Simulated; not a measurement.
The parent structure is VN in the rock salt structure (space group Fm-3m, No. 225; a = 4.073 Å).

The other end (x = 1) is SbN in the rock salt structure (space group Fm-3m, No. 225; a hypothetical phase, not in the database extracts checked): 14.92 Å³/atom, gap zero; this end may not be an ambient phase.

All numbers come from PBEsol, PAW, 420 eV (no SOC).

Sb replaces a fraction x of V; each row is one arrangement (x, atoms in the cell, starting space group or random), fully relaxed.

One change was made to it. Results:

```tsv
quantity	base	after
shortest interatomic distance	2.037 Å	2.059 Å
magnetic state	non-magnetic	ferrimagnetic
```

Q: Which of these changes matches the shifts?
A) x(Sb) = 0.25, 8 atoms, Cmmm
B) x(Sb) = 0.5, 8 atoms, C2/m
C) x(Sb) = 0.5, 4 atoms, P4/mmm

A: A, x(Sb) = 0.25, 8 atoms, Cmmm. For comparison, the magnetic state in the other runs: x(Sb) = 0.5, 4 atoms, P4/mmm gives ferromagnetic; x(Sb) = 0.5, 8 atoms, C2/m gives ferromagnetic.

The magnetic state is the one reached from the starting moments; the real material's order can differ, and small cells can't hold many antiferromagnetic ones. These are small ordered cells, not random alloys; other orderings at the same x differ. With Sb present, leaving out spin-orbit coupling can change the band edges. Stability against distortions was not tested. Starting moments died away, wholly or in part, for x(Sb) = 0.25, 8 atoms, Cmmm, the base and x(Sb) = 0.5, 8 atoms, C2/m; another magnetic solution may exist. Spin-polarised in the final run: V3SbN4 and VSbN2; the other runs are not. A zero or small gap of SbN can be the functional's error rather than a property of the material.
